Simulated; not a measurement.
Consider TaP (space group P-6m2, No. 187; a = 3.283 Å, c = 3.316 Å; a cell from a computed database, its experimental status unchecked; relaxed with 0.1 eV smearing). Axes: x lies along a and z along c of the hexagonal cell.

Computed with PBEsol/PAW, no spin-orbit coupling.

Before the change:

```
Property                            Value
-----------------------------  ----------
Shortest interatomic distance  4.758 bohr
Pressure                          0.0 GPa
Band gap                             zero
```

Now apply this change: uniaxial strain ε_zz = −1.52 %, all other strain components held at zero; the atoms relax in the strained cell.

### Question
Predict the new energy relative to the base.

### Answer
The energy goes up by 5.1 meV/atom.

### Question
How does this affect the shortest interatomic distance?

### Answer
The shortest interatomic distance shrinks by 0.031 bohr to 4.727 bohr.

### Question
How does this affect the pressure?

### Answer
The pressure (mean of the normal stresses, compression positive) goes from zero to 4.2 GPa.

### Question
Estimate the effect on the band gap.

### Answer
The band gap is still zero.

No phonon test of stability was made. All final runs are without spin polarisation. The filled and empty bands overlap in energy both before and after the strain, so this phase is metallic at this level.
